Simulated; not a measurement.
**Response to strain in GaN**

Base system: GaN in the wurtzite structure (space group P6_3mc, No. 186; a = 3.218 Å, c = 5.243 Å). Axes: x lies along a and z along c of the hexagonal cell.

Strains are applied to the cell and any free atomic positions relax.

The values are results of plane-wave PAW DFT at the PBE level (unnamed code 420 eV), without spin-orbit coupling, not measurements.

Candidates:
(a) tensor shear ε_xz = +1.33 %
(b) tensor shear ε_xz = +1.00 %
(c) tensor shear ε_xz = +2.00 %

Notes on the quantities. energy relative to the base: free energy F.

**Question.** Order them by energy relative to the base, highest first.

**Answer.** (c) tensor shear ε_xz = +2.00 % (+5.3 meV/atom), (a) tensor shear ε_xz = +1.33 % (+2.3 meV/atom), (b) tensor shear ε_xz = +1.00 % (+1.3 meV/atom)

No phonon test of stability was made.
